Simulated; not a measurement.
Starting structure for CO on the (0001) surface of alpha quartz (every outer O closed by H; a constructed slab, bottom: O), one in a cell of 22 Å², started at the site 'top H #2'.

Host crystal: alpha quartz, with a band gap (PBE, scalar-relativistic without spin-orbit coupling).

```
CELL_PARAMETERS angstrom
      5.02113     0.00000     0.00000
     -2.51056     4.34842     0.00000
      0.00000     0.00000    30.50000
ATOMIC_POSITIONS crystal
  O  0.61978 0.80781 0.34787
  O  0.35598 0.17901 0.35243
  Si 0.46640 0.49762 0.37938
  O  0.14321 0.45364 0.39834
  O  0.70545 0.56648 0.41985
  Si 0.98202 0.52325 0.43960
  O  0.23799 0.83134 0.46449
  O  0.83354 0.24073 0.47464
  Si 0.51690 0.00038 0.49976
  O  0.59326 0.76001 0.52486
  O  0.40720 0.16944 0.53505
  Si 0.45932 0.47761 0.55991
  O  0.13951 0.43438 0.57966
  O  0.69018 0.54735 0.60117
  Si 0.96937 0.50332 0.62013
  O  0.17759 0.82191 0.64708
  O  0.81252 0.19309 0.65164
  H  0.84452 0.91680 0.34590
  H  0.47675 0.07390 0.34935
  H  0.40347 0.92702 0.65016
  H  0.92832 0.08415 0.65360
  C  0.40347 0.92702 0.72507
  O  0.40347 0.92702 0.76278
```

Method: PBE with D3(BJ) dispersion (plane waves to 420 eV, PAW).

Set-up: 23 atoms, 9.4 Å thick at the start with caps and adatoms under the adsorbate (thin: gaps and levels are the slab's own); mesh 5x5x1; 0.01 eV smearing; dipole correction on; 10 atoms held, the rest relaxed; no symmetry held; no spin, no spin-orbit, no U. Held atoms (counted from 1): 1, 2, 3, 4, 5, 6, 7, 8, 18, 19.

Problem. Which atoms move most when this structure relaxes, how far, and what energy is gained?

Solution. the energy falls by 0.37 eV. At the end no host atom lies within bonding distance. In D3-corrected PBE it is, or lies within 0.03 eV of, the lowest of the starts that converged. Moves over a fifth of the largest (Å, atoms counted from 1):

| atom | Δx | Δy | Δz |
|---|---|---|---|
| O23 | 1.56 | -2.39 | -0.59 |
| C22 | 1.56 | -1.86 | -0.45 |

Path of the relaxation:

| step | E − E_final (eV) | largest force component (eV/Å) |
|---|---|---|
| 1 | 0.368 | 2.276 |
| 8 | 0.067 | 0.260 |
| 14 | 0.041 | 0.044 |
| 20 | 0.018 | 0.038 |
| 28 | 0.009 | 0.353 |
| 36 | 0.004 | 0.053 |
| 41 | 0.001 | 0.020 |
| 49 | 0.000 | 0.020 |
